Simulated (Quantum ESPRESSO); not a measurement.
# Habitual settings against a tight run: a (001) slab of LiCl (cut from a parent of space group no. 225; 8 atoms in the cell)

Self-consistent single point.

```xyz
8
Lattice="3.5645 0.0000 0.0000 0.0000 3.5645 0.0000 0.0000 0.0000 19.6264" Properties=species:S:1:pos:R:3 pbc="T T T"
Cl    -1.7823     1.7823     8.5421
Cl     0.0000     0.0000     6.0000
Cl    -1.7823     1.7823    13.6264
Cl     0.0000     0.0000    11.0843
Li     0.0000     0.0000     8.5421
Li    -1.7823     1.7823     6.0000
Li     0.0000     0.0000    13.6264
Li    -1.7823     1.7823    11.0843
```

Computed with PBEsol, PseudoDojo standard norm-conserving (PBESOL) pseudopotentials (plane waves; Quantum ESPRESSO).

Base settings: ecutwfc = 75 Ry; occupations = smearing; smearing = fermi-dirac; degauss = 0.0036749 Ry; potentials = {Cl: Cl.upf, Li: Li.upf}; K_POINTS = automatic 13 13 1 0 0 0; conv_thr = 1e-10 Ry; mixing_beta = 0.4.

Tight run (finer mesh or higher cutoff; not a proven limit): ecutwfc: 75 Ry → 105 Ry; conv_thr: 1e-10 Ry → 7.3e-11 Ry; K_POINTS: automatic 13 13 1 0 0 0 → automatic 18 18 1 0 0 0. It gave top of the valence band (on the code's own zero) -2.10 eV; gap on the k-point mesh 5.52 eV; pressure averaged over the cell with its vacuum -0.42 GPa; largest force (vector length) 0.302 eV/Å.

Quick runs, as changes from the base:
- A: the base itself
- B: ecutwfc: 75 Ry → 45 Ry; smearing: fermi-dirac → methfessel-paxton; degauss: 0.0036749 Ry → 0.019992 Ry; K_POINTS: automatic 13 13 1 0 0 0 → automatic 1 1 1 0 0 0
- C: ecutwfc: 75 Ry → 38 Ry; conv_thr: 1e-10 Ry → 7.3e-06 Ry; K_POINTS: automatic 13 13 1 0 0 0 → automatic 4 4 1 0 0 0; potentials: PseudoDojo standard norm-conserving (LDA) [LDA (PW92)]
- D: ecutwfc: 75 Ry → 45 Ry; smearing: fermi-dirac → methfessel-paxton; degauss: 0.0036749 Ry → 0.0147 Ry; conv_thr: 1e-10 Ry → 7.3e-05 Ry; K_POINTS: automatic 13 13 1 0 0 0 → automatic 6 6 1 0 0 0
- E: conv_thr: 1e-10 Ry → 7.3e-05 Ry; K_POINTS: automatic 13 13 1 0 0 0 → automatic 4 4 1 0 0 0
- F: ecutwfc: 75 Ry → 38 Ry; smearing: fermi-dirac → methfessel-paxton; degauss: 0.0036749 Ry → 0.0147 Ry; K_POINTS: automatic 13 13 1 0 0 0 → automatic 2 2 1 0 0 0
- G: tstress: true → default; K_POINTS: automatic 13 13 1 0 0 0 → automatic 2 2 1 0 0 0; input_dft: default → hse; nqx1: default → 2; nqx2: default → 2; nqx3: default → 1 [HSE06]

Dashes: gap of B, left out as unsure on this mesh or at this smearing; time of B, C, D, F, under 30 s; energy of C, G, another energy zero; count of G, another kind of functional, whose work the count does not hold.

Gaps are read on each run's own mesh, which may miss the band edges.

† marks runs with another functional, U, potentials or spin treatment: their distance from the tight run is not a convergence error alone.

The count of work is k-points × plane waves × bands × iterations; it is no time. Core times come from one kind of shared machine and are given to one figure; runs under 30 s give none.

The starting cell comes from a database of computed structures (which also holds hypothetical and non-ambient phases and stackings), without a prior relaxation at this level. The slab is cut from that crystal, and its faces are unrelaxed. Its lattice was rescaled in the plane by a random factor within 2.5 % of one. Spin polarisation is off, though cut faces can carry moments; a gap of a slab can lie between surface states.

```csv
run,energy less tight (meV/atom),largest miss in a force vector (eV/Å),gap on the mesh less tight (eV),count of work / tight,core time / tight (rough)
A,0.1,0.000,0.000,0.31,0.3
B,1278.1,0.172,–,0.0047,–
C†,–,0.132,-0.075,0.011,–
D,191.8,0.009,-0.007,0.020,–
E,1.8,0.009,-0.020,0.025,0.03
F,725.9,0.104,-0.052,0.011,–
G†,–,0.016,1.102,–,0.8
```

Among the runs at the tight run's level, the energy misses run from 0.1 to 1278.1 meV/atom.
